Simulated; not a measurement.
The structure below was relaxed with PBE/PAW, spin-orbit coupling left out, earlier PAW set.

```
CELL_PARAMETERS angstrom
      0.00000     1.57913     1.57913
      1.57913     0.00000     1.57913
      1.57913     1.57913     0.00000
ATOMIC_POSITIONS crystal
  Be 0.00000 0.00000 0.00000
```

### Question
Find the space group and the Wyckoff positions.

### Answer
Space group Fm-3m (No. 225); a = b = c = 3.158 Å, α = β = γ = 90.00°

```json
[
 {"atom": "Be", "site": "4a", "symmetry": "m-3m", "x": "0.0000", "y": "0.0000", "z": "0.0000"}
]
```

No phonon test of stability was made. The cell was made from Cu by this change: Cu → Be; the result is a hypothetical phase, not in the database extracts checked.
